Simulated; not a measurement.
Sn_S in monolayer 1T SnS2 (start: the S site; 48-site cell, 3×3×1 Γ-centred sampling), charge 0. All values below come from PBE, PAW (plane waves to 420 eV).

| Property | Result |
|---|---|
| total energy of the defect cell | -130392.4668 eV |
| total energy of the perfect cell | -125271.6476 eV |
| μ(S) in S8 molecule in a box, atoms added −1 | -902.0501 eV |
| μ(Sn) in beta tin, atoms added +1 | -6024.1704 eV |
| Δμ(S), S-rich | 0.000 eV |
| Δμ(Sn), S-rich | -1.207 eV |

Work out the formation energy.

E_f = E(defect) − E(perfect) − Σ n μ = -5120.819 − (-5123.327) = 2.51 eV.
